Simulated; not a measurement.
Base system: SiC in the zinc blende structure (space group F-43m, No. 216; a = 4.3798 Å). Axes: x, y, z lie along the cube axes.

One thing is altered: uniaxial strain ε_zz = +1.00 %, all other strain components held at zero; the atoms relax in the strained cell.

Method: PBE (PAW, without spin-orbit coupling).

Problem. Give the band edges at the high-symmetry points of the new zone, measured from its valence-band maximum.

Solution. 
```csv
point,valence edge (eV),conduction edge (eV)
Γ,0.00,5.90
X,-3.19,1.33
P,-4.61,5.06
N,-1.01,5.17
M,-3.09,1.42
S,-2.49,3.18
S₀,-2.49,3.18
R,-4.61,5.18
G,-4.61,5.18
```

The gap is 1.33 eV, indirect, Γ → X.

No phonon test of stability was made. k-point labels follow each cell's own Brillouin zone.
